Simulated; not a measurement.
# Migration barriers: interstitial H in anatase TiO2 with all lengths changed by -1 %, charge state +1

System: interstitial H in anatase TiO2 with all lengths changed by -1 % (charge state +1). Computed with PBE, PAW (plane waves to 420 eV).

Settings: 108 host sites, the strained lattice (strain from the relaxed PBE one, atoms relaxed), the Γ point alone, smearing 0.01 eV, spin-restricted, no image-charge correction. Static, classical nuclei. The charge state is imposed; whether it is stable for some Fermi level was not computed. Sites that were not tried may lie lower.

Barriers: single points on a 2×2×2 k-point mesh shifted by half a step at the bands' geometries.

```tsv
Route	Start site over the lowest site run (eV)	Hop (Å)	Forward barrier (eV)	Backward barrier (eV)	Neighbours at the start	Neighbours at the saddle	Saddle order	Forward, on the band's own sampling (eV)
several atoms move together, H the farthest	0.00	2.69	1.65	1.65	O at 0.98, 2 O at 2.11 Å	2 O at 1.24; 2 Ti at 1.94 Å	not checked, on a symmetry element	1.68
```

Paths come from nudged elastic bands with a climbing image.  A band can be held on a symmetry element, so unchecked saddle points there may be too high. A further band (several atoms move together, H the farthest, 2.79 Å) gave 0.96 eV forward on its own sampling, 0.96 eV above the lowest site run, but a shoulder points to a second hump between its images, so it is not taken as a result. A further band (several atoms move together, H the farthest, 4.75 Å) gave 1.68 eV forward on its own sampling, 1.68 eV above the lowest site run, but a shoulder points to a second hump between its images, so it is not taken as a result.
